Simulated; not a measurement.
## A computed series for KCl: response to strain

Base system: KCl in the rock salt structure (space group Fm-3m, No. 225).

```
KCl
1.0
    0.00000     3.12135     3.12135
    3.12135     0.00000     3.12135
    3.12135     3.12135     0.00000
K Cl
1 1
Cartesian
  0.00000   0.00000   0.00000
  3.12135   3.12135   3.12135
```

Cartesian axes are those of the cell as printed.

Strains are applied to the cell and any free atomic positions relax; under biaxial strain the out-of-plane vector relaxes too.

Computed with PBEsol, PAW, 420 eV (no spin-orbit coupling).

Notes on the quantities. energy relative to the base: free energy F.

| biaxial strain, plane normal [111], relaxed out of plane (%) | energy relative to the base (meV/atom) |
|---|---|
| 0 | 0.0 |
| 0.42 | 0.1 |
| 0.83 | 0.3 |
| 1.25 | 0.7 |
| 1.67 | ? |
| 2.08 | 2.1 |
| 2.5 | 3.0 |

Task: Fit ΔE = Aε² + Bε³ (ε in %) to the rows shown and predict the withheld row.

Result: Least squares on the printed values gives A = 0.449 and B = 0.014 meV/atom (largest residual 0.0 meV/atom); this predicts 1.3 meV/atom, and the run gives 1.3 meV/atom, in agreement.

Stability against distortions was not tested.
